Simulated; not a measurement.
A 191-atom cell of Al vacancy + O on the N site in wurtzite AlN, charge 0, off equilibrium (a step of a relaxation). Method: PBE, PAW (plane waves to 420 eV). Γ-point k-points, spin-polarised from a moment of 2 μB. The relaxation began from the geometry relaxed at the charge before, with small random moves.

```
191
Lattice="12.521 0.000 0.000 0.000 10.844 0.000 0.000 0.000 15.054" Properties=species:S:1:pos:R:3 pbc="T T T"
Al    -0.017     3.609     2.501
Al     1.544     0.916     2.509
Al     1.554     4.516     5.009
N      0.000     1.802     1.886
N      0.011     3.802     4.346
N      1.735     0.787     4.335
N      1.580     4.520     1.885
Al    -0.002     1.804    10.030
Al    -0.002     3.609     7.512
Al     1.559     0.897     7.511
Al     1.566     4.520    10.032
O     -0.004     1.807     7.192
N     -0.011     3.629     9.442
N      1.579     0.896     9.452
N      1.552     4.489     6.917
Al    -0.002     1.805    15.041
Al    -0.004     3.614    12.535
Al     1.565     0.902    12.533
Al     1.563     4.515    15.041
N     -0.001     1.806    11.945
N     -0.001     3.618    14.443
N      1.566     0.903    14.437
N      1.567     4.521    11.938
Al    -0.001     7.220     4.994
Al     0.000     9.033     2.481
Al     1.568     6.317     2.498
Al     1.554     9.925     5.015
N     -0.003     7.215     1.904
N     -0.010     9.024     4.422
N      1.580     6.334     4.417
N      1.560     9.928     1.886
Al    -0.004     7.225    10.032
Al    -0.001     9.004     7.527
Al     1.560     6.319     7.520
Al     1.567     9.943    10.026
N     -0.003     7.225     6.924
N     -0.002     9.031     9.435
N      1.568     6.327     9.431
N      1.550     9.963     6.918
Al     0.000     7.224    15.046
Al     0.000     9.031    12.536
Al     1.562     6.324    12.537
Al     1.563     9.941    15.036
N      0.001     7.227    11.940
N     -0.001     9.033    14.445
N      1.566     6.327    14.445
N      1.563     9.934    11.941
Al     3.152     1.823     5.002
Al     3.132     3.616     2.486
Al     4.690     0.912     2.495
Al     4.690     4.519     4.997
N      3.137     1.820     1.889
N      3.162     3.626     4.396
N      4.708     0.907     4.413
N      4.705     4.526     1.893
Al     3.127     1.808    10.029
Al     3.146     3.608     7.512
Al     4.694     0.905     7.516
Al     4.693     4.521    10.024
N      3.114     1.828     6.920
N      3.132     3.611     9.431
N      4.693     0.903     9.427
N      4.692     4.521     6.918
Al     3.128     1.810    15.036
Al     3.132     3.613    12.532
Al     4.697     0.904    12.533
Al     4.696     4.520    15.035
N      3.133     1.808    11.938
N      3.132     3.614    14.441
N      4.696     0.904    14.443
N      4.695     4.522    11.934
Al     3.131     7.224     5.005
Al     3.123     9.038     2.495
Al     4.696     6.329     2.495
Al     4.689     9.940     4.999
N      3.132     7.231     1.899
N      3.129     9.022     4.415
N      4.697     6.330     4.409
N      4.693     9.942     1.903
Al     3.128     7.228    10.024
Al     3.131     9.037     7.516
Al     4.690     6.329     7.508
Al     4.693     9.943    10.023
N      3.125     7.229     6.921
N      3.127     9.039     9.428
N      4.692     6.326     9.427
N      4.689     9.942     6.915
Al     3.128     7.228    15.042
Al     3.127     9.036    12.536
Al     4.692     6.328    12.532
Al     4.694     9.941    15.043
N      3.133     7.229    11.936
N      3.132     9.037    14.441
N      4.695     6.327    14.440
N      4.696     9.942    11.933
Al     6.261     1.815     5.007
Al     6.260     3.620     2.491
Al     7.830     0.912     2.489
Al     7.817     4.522     4.999
N      6.260     1.812     1.901
N      6.259     3.619     4.411
N      7.812     0.910     4.411
N      7.819     4.520     1.897
Al     6.259     1.807    10.022
Al     6.261     3.623     7.511
Al     7.834     0.907     7.511
Al     7.821     4.517    10.027
N      6.260     1.812     6.920
N      6.262     3.618     9.428
N      7.823     0.902     9.428
N      7.832     4.521     6.922
Al     6.255     1.807    15.039
Al     6.258     3.615    12.529
Al     7.822     0.906    12.531
Al     7.821     4.516    15.036
N      6.256     1.806    11.935
N      6.261     3.617    14.443
N      7.821     0.903    14.443
N      7.825     4.520    11.939
Al     6.260     7.233     5.001
Al     6.258     9.041     2.492
Al     7.822     6.325     2.492
Al     7.830     9.941     4.998
N      6.260     7.234     1.897
N      6.262     9.040     4.410
N      7.819     6.328     4.408
N      7.824     9.943     1.901
Al     6.261     7.233    10.020
Al     6.260     9.039     7.506
Al     7.827     6.329     7.512
Al     7.823     9.941    10.022
N      6.261     7.232     6.916
N      6.259     9.039     9.427
N      7.821     6.328     9.426
N      7.830     9.946     6.916
Al     6.258     7.228    15.041
Al     6.257     9.036    12.531
Al     7.822     6.328    12.530
Al     7.822     9.941    15.044
N      6.261     7.230    11.938
N      6.255     9.040    14.447
N      7.820     6.327    14.447
N      7.825     9.937    11.932
Al     9.388     1.808     5.012
Al     9.385     3.613     2.497
Al    10.943     0.907     2.482
Al    10.935     4.513     5.001
N      9.383     1.811     1.882
N      9.380     3.624     4.387
N     10.765     0.813     4.345
N     10.947     4.512     1.886
Al     9.381     1.809    10.027
Al     9.373     3.619     7.523
Al    10.955     0.878     7.522
Al    10.961     4.514    10.024
N      9.391     1.815     6.935
N      9.387     3.617     9.438
N     10.955     0.881     9.447
N     10.963     4.489     6.930
Al     9.387     1.808    15.034
Al     9.386     3.614    12.531
Al    10.954     0.899    12.537
Al    10.957     4.517    15.036
N      9.386     1.809    11.941
N      9.386     3.617    14.437
N     10.955     0.901    14.444
N     10.953     4.519    11.936
Al     9.387     7.227     5.005
Al     9.391     9.031     2.492
Al    10.950     6.314     2.495
Al    10.971     9.911     4.998
N      9.387     7.224     1.900
N      9.389     9.023     4.412
N     10.940     6.332     4.410
N     10.955     9.930     1.887
Al     9.390     7.228    10.027
Al     9.396     9.041     7.515
Al    10.956     6.318     7.516
Al    10.954     9.942    10.030
N      9.397     7.226     6.921
N      9.392     9.038     9.429
N     10.956     6.325     9.431
N     10.955     9.961     6.925
Al     9.388     7.229    15.043
Al     9.386     9.037    12.534
Al    10.952     6.321    12.536
Al    10.956     9.940    15.036
N      9.386     7.225    11.937
N      9.388     9.036    14.444
N     10.955     6.324    14.444
N     10.956     9.934    11.945
```

Question: Which atoms (counted from 1) feel the largest forces, and how much energy is released by the end of this relaxation?

Answer: 
```csv
atom,Fx,Fy,Fz,size (eV/Å)
Al3,0.88,-0.05,0.02,0.88
Al144,-0.38,0.59,0.19,0.73
Al2,0.21,-0.14,-0.67,0.72
N53,-0.64,-0.11,0.18,0.68
N6,0.19,0.40,0.44,0.63
N150,0.44,-0.42,-0.11,0.62
```
Relaxation lowers the energy by 0.17 eV.
